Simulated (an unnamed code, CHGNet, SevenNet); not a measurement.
## Ladder of methods for the formation enthalpy of hexagonal WC

Reference value: -0.210 ± 0.009 eV/atom (measured, 298 K, copied from a table, unchecked, no zero-point or thermal correction; as tabulated in Wang et al. (2021), doi:10.1038/s41598-021-94550-5).

```tsv
level (code)	value (eV/atom)	difference (eV/atom)
CHGNet 0.3.0	0.025	+0.235
CHGNet-r²SCAN	-0.142	+0.068
SevenNet-l3i5	-0.144	+0.066
LDA (unnamed code)	-0.254	-0.044
PBE (unnamed code)	-0.145	+0.065
PBEsol (unnamed code)	-0.236	-0.026
r²SCAN (unnamed code)	-0.177	+0.033
HSE06 (unnamed code)	-0.192	+0.018
PBE0 (unnamed code)	-0.194	+0.016
```

Once the reference is moved by up to 0.100 eV/atom (a margin picked here for doubts on the reference and the settings, and for temperature and zero-point motion) and values within 0.010 eV/atom count as equal, the nearest can be PBE0 (+0.016 eV/atom), HSE06 (+0.018 eV/atom), PBEsol (-0.026 eV/atom), r²SCAN (+0.033 eV/atom), LDA (-0.044 eV/atom), PBE (+0.065 eV/atom), SevenNet-l3i5 (+0.066 eV/atom) or CHGNet-r²SCAN (+0.068 eV/atom).

The reference isn't brought to a static lattice, while the calculations are for one, so the differences are not the levels' errors alone.  Density-functional levels without +SOC have no spin–orbit coupling, which shifts binding energies of heavy elements. HSE06, PBE0: the run has no spin polarisation, which suits WC, bcc tungsten and graphite, as all three are non-magnetic. Each level is taken at its own relaxed cell. Cutoffs and k meshes differ between the levels. The unnamed code's density-functional and Hartree–Fock values are scalar-relativistic unless marked +SOC, with PAW data made under PBE.

Machine-learned potentials (CHGNet 0.3.0, CHGNet-r²SCAN, SevenNet-l3i5) are trained on DFT data: a solid inside that data is no test of them.

Differences are worked out from the printed values.

The unnamed code is a first-principles code.
